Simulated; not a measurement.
## A computed series for PtTe2: response to strain

Start from PtTe2 (space group P-3m1, No. 164; a = 4.009 Å, c = 4.960 Å; layered; relaxed with 0.1 eV smearing).

Strains are applied to the cell and any free atomic positions relax.

All numbers come from an electronic-structure code, PBEsol-D3(BJ), PAW, cutoff 420 eV, no spin-orbit coupling.

Candidates:
(a) isotropic strain −2.50 %
(b) isotropic strain −3.00 %
(c) isotropic strain −1.00 %
(d) isotropic strain −0.50 %

Notes on the quantities. energy relative to the base: free energy F.

### Question
Order them by energy relative to the base, lowest first.

### Answer
(d) isotropic strain −0.50 % (+1.5 meV/atom), (c) isotropic strain −1.00 % (+6.3 meV/atom), (a) isotropic strain −2.50 % (+42 meV/atom), (b) isotropic strain −3.00 % (+62 meV/atom)

Stability against distortions was not tested. All final runs are without spin polarisation.
